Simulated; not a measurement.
Take NbC in the rock salt structure (space group Fm-3m, No. 225; relaxed with 0.1 eV smearing) as the base.

```
NbC
1.0
    0.00000     2.24108     2.24108
    2.24108     0.00000     2.24108
    2.24108     2.24108     0.00000
C Nb
1 1
Direct
  0.00000   0.00000   0.00000
  0.50000   0.50000   0.50000
```

Cartesian axes are those of the cell as printed.

Method: r2SCAN (PAW, spin-orbit coupling left out).

Before the change:

* **Shortest interatomic distance**: 2.241 Å

One thing is altered: the cell is compressed by 3.71 % along z with no lateral relaxation; the atoms relax in the strained cell.

Q: Estimate the effect on the energy relative to the base, stress and shortest interatomic distance.

A: The energy grows by 37 meV/atom; the stress (xx, yy, zz, yz, xz, xy; compression positive) amounts to (5.3, 5.3, 30.6, 0.0, 0.0, 0.0) GPa; the shortest interatomic distance falls by 0.083 Å to 2.158 Å.

No phonon test of stability was made. All final runs are without spin polarisation. An odd electron count without spin: NbC.
